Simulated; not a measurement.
Step 2 of the relaxation of Si vacancy + Cl on the C site in 3C silicon carbide, charge +1: positions (Å) and forces (eV/Å). Computed with PBE, PAW (plane waves to 420 eV). 2×2×2 shifted k-points, spin-polarised from a moment of 2 μB. The relaxation began from host sites, with small random moves.

```
63
Lattice="8.7600 0.0000 0.0000 0.0000 0.0000 -8.7600 0.0000 8.7600 0.0000" Properties=species:S:1:pos:R:3:forces:R:3 pbc="T T T"
Si     0.0185     2.1925    -2.1739   -0.6898   -0.1301    0.3255
Si     2.2080     2.1733     0.0005   -1.5901    0.3908    0.5923
Si     2.2524     0.1125    -2.3105    2.7449    1.8030   -1.2055
C      1.0881     3.3164    -1.1028    0.5982   -0.6234    0.0626
C      1.0809     1.0934    -3.2945    0.0508    0.1627   -0.0715
C      3.2919     1.1442    -1.0683   -0.2471   -1.5263   -1.0324
C      3.2859     3.2879    -3.2915   -0.0120    0.0128    0.1105
Si     0.0038     4.3759    -0.0184   -0.6579   -0.5453    0.4181
Si    -0.0975     6.4467    -2.2812   -2.6159   -1.4237   -2.3750
Si     2.3056     6.4945     0.1271    1.3664   -2.4441    1.6535
Si     2.1981     4.3649    -2.1842   -0.1948   -0.0687   -0.1205
Cl     1.0391     7.6812    -1.0695   -1.2684    1.8659    1.8319
C      1.1061     5.4822    -3.2745    0.2431   -0.0825   -0.1811
C      3.2883     5.4456    -1.0862   -0.2131    1.0632   -0.2446
C      3.2963     7.6790    -3.3014   -0.5381   -0.5150    0.6190
Si     0.0082     0.0067    -4.4184   -0.3957   -0.0291    0.0677
Si     0.0141     2.1884    -6.5900   -0.5915   -0.6019   -0.3870
Si     2.2101     2.1982    -4.3987   -0.1842    0.0740   -0.1255
Si     2.1486    -0.0074    -6.5705   -0.0773    0.7476   -0.1651
C      1.0840     3.2771    -5.4733    0.2993    0.3782    0.1752
C      1.1024     1.1023    -7.6479    0.8797    0.7687    0.3918
C      3.2856     1.0959    -5.4759   -0.0504   -0.1442   -0.0394
C      3.2823     3.2838    -7.6667    0.0751    0.1939    0.0742
Si    -0.0150     4.3742    -4.3868    0.0292   -0.1803   -0.1403
Si    -0.0312     6.5814    -6.5871   -0.0419    0.7217    0.2948
Si     2.1860     6.5773    -4.4037    0.2101   -0.1598    0.2384
Si     2.1927     4.3703    -6.5699   -0.1847   -0.2606    0.1490
C      1.1197     7.6665    -5.4565   -0.6745   -0.3734   -0.4962
C      1.0389     5.4713    -7.6538    1.1964    0.4343   -0.5209
C      3.2856     5.4693    -5.4777   -0.0993    0.2115   -0.0625
C      3.2831     7.7061    -7.6455    0.0055   -0.6297   -0.4258
Si     4.3917    -0.0088    -0.0155    0.0660    0.8163    0.6779
Si     4.3880     2.1952    -2.1988    0.3158    0.3490   -0.0513
Si     6.5764     2.1611     0.0004    0.5871   -0.1053    0.0613
Si     6.5708     0.0394    -2.1801    0.0972   -0.8940    0.2842
C      5.4714     3.2802    -1.0881   -0.0830    0.1785   -0.1293
C      5.4716     1.0927    -3.2789   -0.2466    0.1668   -0.3076
C      7.6386     1.1157    -1.1493   -0.3505    0.9467   -0.0648
C      7.6600     3.2826    -3.2909    0.2404    0.1233    0.1351
Si     4.3799     4.3728     0.0037    0.4577   -0.4178    0.2842
Si     4.4060     6.5733    -2.1931   -0.2913   -0.0926    0.1186
Si     6.5436     6.5875     0.0351    0.5432    0.3066   -0.6063
Si     6.5700     4.3703    -2.1905   -0.5523   -0.6379   -0.3389
C      5.4387     7.6638    -1.0745    0.6857   -0.0999   -0.6967
C      5.4746     5.4675    -3.2917   -0.0074    0.1698    0.1683
C      7.6314     5.4408    -1.1044    0.5702    1.0632    0.4761
C      7.6485     7.6791    -3.3316    0.6022   -0.2356    1.1450
Si     4.3787     0.0047    -4.3843    0.4527    0.3484   -0.3632
Si     4.3834     2.1878    -6.5731   -0.0654   -0.0087    0.0156
Si     6.5724     2.1951    -4.3834   -0.0097   -0.2349   -0.0004
Si     6.5697    -0.0106    -6.5526    0.4561    0.5256   -0.9426
C      5.4734     3.2807    -5.4752   -0.0594    0.1199   -0.0032
C      5.4681     1.1045    -7.6563   -0.0904   -0.4660   -0.1171
C      7.6588     1.0948    -5.4734    0.1881    0.1984    0.0110
C      7.6559     3.2912    -7.6625    0.2055    0.0562   -0.2494
Si     4.3841     4.3773    -4.3881    0.0471   -0.1264   -0.0062
Si     4.3955     6.5652    -6.5634    0.1081    0.0319    0.1708
Si     6.5663     6.5613    -4.3860   -0.2269   -0.0713   -0.4182
Si     6.5648     4.3762    -6.5729    0.1474   -0.1765    0.0029
C      5.4803     7.6739    -5.4761   -0.5185   -0.3405    0.4182
C      5.4776     5.4730    -7.6643   -0.5024   -0.1459    0.0884
C      7.6564     5.4682    -5.4767    0.0875    0.0700    0.1337
C      7.6068     7.6393    -7.6370   -0.2252   -0.5067    0.6943
```

The cell's energy here lies 1.43 eV above the relaxed end, reached after 6 steps.
